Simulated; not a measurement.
Ga(As,Sb): Ga₈As₇Sb

A 32-atom cell of Ga(As,Sb) started in the zinc blende structure, site fractions As 0.875, Sb 0.125, short-range order -0.05 in the first shell of the mixed sites (0 is random, a negative value favours unlike neighbours), space group Fmm2 at the end, an ordered arrangement that its symmetry holds.

The mixing enthalpy is taken against the end members in the zinc blende type, relaxed in the same cell and mesh.

The numbers are results of PBE (plane waves to 420 eV, PAW), not measurements. No spin–orbit coupling; with elements this heavy it can move edges by tenths of an eV. Its k-point mesh 3×3×3, Fermi–Dirac width 0.01 eV.

* **volume per atom**: 24.47 Å³
* **As–Ga bonds**: 2.498 Å on average, from 2.477 to 2.521 (56)
* **Ga–Sb bonds**: 2.638 Å on average, from 2.630 to 2.645 (8)
* **mixing enthalpy per site of the mixed sublattice**: 20 meV
* **departure of the mean lattice parameter from Vegard's line**: under 0.15 %, inside the noise of the relaxations
* **PBE gap over the mesh and listed points off it**: closed or nearly so

```yaml
crystal:
  lattice:
    - [-5.80787, 5.80857, 5.80787]
    - [5.80219, -5.80857, 5.80219]
    - [5.80787, 5.80857, -5.80787]
  atoms:
    - { symbol: Ga, position: [0.00199, 0.25000, 0.75199] }
    - { symbol: Ga, position: [0.99895, 0.50124, 0.51310] }
    - { symbol: Ga, position: [0.98634, 0.75000, 0.23634] }
    - { symbol: Ga, position: [0.24771, 0.99876, 0.76186] }
    - { symbol: Ga, position: [0.99874, 0.00116, 0.99956] }
    - { symbol: Ga, position: [0.25086, 0.26440, 0.50086] }
    - { symbol: Ga, position: [0.26310, 0.50124, 0.24895] }
    - { symbol: Ga, position: [0.50045, 0.75000, 0.75045] }
    - { symbol: Ga, position: [0.25119, 0.75000, 0.00325] }
    - { symbol: Ga, position: [0.51186, 0.99876, 0.49771] }
    - { symbol: Ga, position: [0.50199, 0.25000, 0.25199] }
    - { symbol: Ga, position: [0.74759, 0.49884, 0.74840] }
    - { symbol: Ga, position: [0.49840, 0.49884, 0.99759] }
    - { symbol: Ga, position: [0.75325, 0.75000, 0.50119] }
    - { symbol: Ga, position: [0.74956, 0.00116, 0.24874] }
    - { symbol: Ga, position: [0.73646, 0.23560, 0.98646] }
    - { symbol: As, position: [0.25192, 0.49989, 0.99835] }
    - { symbol: As, position: [0.25188, 0.75000, 0.75622] }
    - { symbol: Sb, position: [0.25182, 0.00311, 0.50182] }
    - { symbol: As, position: [0.49804, 0.24946, 0.00155] }
    - { symbol: As, position: [0.25209, 0.25054, 0.24858] }
    - { symbol: As, position: [0.50162, 0.50335, 0.75162] }
    - { symbol: As, position: [0.50622, 0.75000, 0.50188] }
    - { symbol: As, position: [0.74827, 0.99665, 0.99827] }
    - { symbol: As, position: [0.50203, 0.00011, 0.24846] }
    - { symbol: As, position: [0.75155, 0.24946, 0.74804] }
    - { symbol: As, position: [0.74835, 0.49989, 0.50192] }
    - { symbol: As, position: [0.99782, 0.75000, 0.99421] }
    - { symbol: As, position: [0.74421, 0.75000, 0.24782] }
    - { symbol: As, position: [0.99846, 0.00011, 0.75203] }
    - { symbol: As, position: [0.99858, 0.25054, 0.50209] }
    - { symbol: Sb, position: [0.99870, 0.49689, 0.24870] }
```
